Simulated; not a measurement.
## Response to strain in Ge

Consider Ge (space group P6_3/mmc, No. 194; a = 4.067 Å, c = 13.336 Å; a cell from a computed database, its experimental status unchecked). Axes: x lies along a and z along c of the hexagonal cell.

Strains are applied to the cell and any free atomic positions relax; under biaxial strain the out-of-plane vector relaxes too.

Level of theory: PBE (PAW; 420 eV plane waves; no spin-orbit coupling), earlier PAW set.

Notes on the quantities. energy relative to the base: free energy F; pressure: mean of the normal stresses, compression positive.

```tsv
case	energy relative to the base	volume per atom	pressure
base	0 meV/atom	23.88 Å³	0.0 GPa
biaxial strain +1.99 %, plane normal [001], relaxed out of plane	–	24.69 Å³	-1.8 GPa
biaxial strain +4.69 %, plane normal [001], relaxed out of plane	–	25.84 Å³	-3.7 GPa
uniaxial strain ε_xx = −2.23 %	+4.7 meV/atom	23.35 Å³	1.4 GPa
uniaxial strain ε_xx = +3.73 %	+12 meV/atom	24.77 Å³	-1.9 GPa
uniaxial strain ε_yy = −3.89 %	+15 meV/atom	22.95 Å³	2.6 GPa
uniaxial strain ε_yy = +2.28 %	+4.5 meV/atom	24.43 Å³	-1.2 GPa
uniaxial strain ε_zz = −0.64 %	+0.4 meV/atom	23.73 Å³	0.4 GPa
tensor shear ε_xz = −0.32 %	+0.1 meV/atom	23.88 Å³	0.0 GPa
```

A case with no gap was solved on a k-mesh chosen for an insulator, which is coarse for it. Stability against distortions was not tested. This is not the structure that Ge has at room temperature and ambient pressure.
